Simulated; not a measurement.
# Cr2As, response to strain

Take Cr$_{2}$As (space group P4/nmm, No. 129; a = 3.499 Å, c = 6.221 Å; ferrimagnetic) as the base. Axes: x, y, z lie along a, b, c of the conventional cell.

Strains are applied to the cell and any free atomic positions relax; under biaxial strain the out-of-plane vector relaxes too.

Computed with PBEsol (PAW; 420 eV plane waves; no spin-orbit coupling).

Notes on the quantities. pressure: mean of the normal stresses, compression positive.

```tsv
variant	shortest interatomic distance	pressure	largest site moment
base	240.2 pm	0.0 GPa	1.30 μB
biaxial strain −2.33 %, plane normal [001], relaxed out of plane	240.6 pm	6.4 GPa	1.18 μB
biaxial strain +3.10 %, plane normal [001], relaxed out of plane	240.3 pm	-6.0 GPa	1.43 μB
isotropic strain −4.67 %	226.0 pm	38.9 GPa	0.81 μB
```

Other magnetic orders, which the real material may have, were not ruled out. Without a gap, meshes like the base's 13×13×8 leave anisotropic stresses uncertain by several tenths of a GPa, and small strain energies with them. Stability against distortions was not tested. Seeded moments were not kept for the base.
